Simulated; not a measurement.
F interstitial in beta Ga2O3 (the name describes the start): one set of geometries, relaxed with PBE, evaluated (PAW, plane waves to 420 eV, 500 eV under r2SCAN) with PBE, r2SCAN.

Details: 120-site cell; 2×2×2 shifted k-points; start: void with 3O nearest, no. 1; charged states image-corrected; not converged in cell size; flagged in the runs: a host whose relaxation on this sampling wasn't shown to rest, a strain field that reaches the edge of the cell.

```json
[
 {"quantity": "host gap (eV)", "PBE": "2.01", "r2SCAN": "___"},
 {"quantity": "ε(+1/0) above the VBM (eV)", "PBE": "not bound", "r2SCAN": "not settled"},
 {"quantity": "ε(0/−1) above the VBM (eV)", "PBE": "0.36", "r2SCAN": "___"},
 {"quantity": "neutral formation energy against F2 molecule in a box (eV)", "PBE": "0.88", "r2SCAN": "___"},
 {"quantity": "largest moment on one atom at charge 0 (μB)", "PBE": "0.53", "r2SCAN": "___"}
]
```

Q: Given the lower rungs, what does r2SCAN give?

A: 
- host gap (eV), r2SCAN: 2.65
- ε(0/−1) above the VBM (eV), r2SCAN: 0.59
- neutral formation energy against F2 molecule in a box (eV), r2SCAN: 0.38
- largest moment on one atom at charge 0 (μB), r2SCAN: 0.61

"Not bound" means that the carrier spreads over host band states in this cell; a shallow level, bound over tens of ångströms, can't be resolved here.

The program is an electronic-structure code.
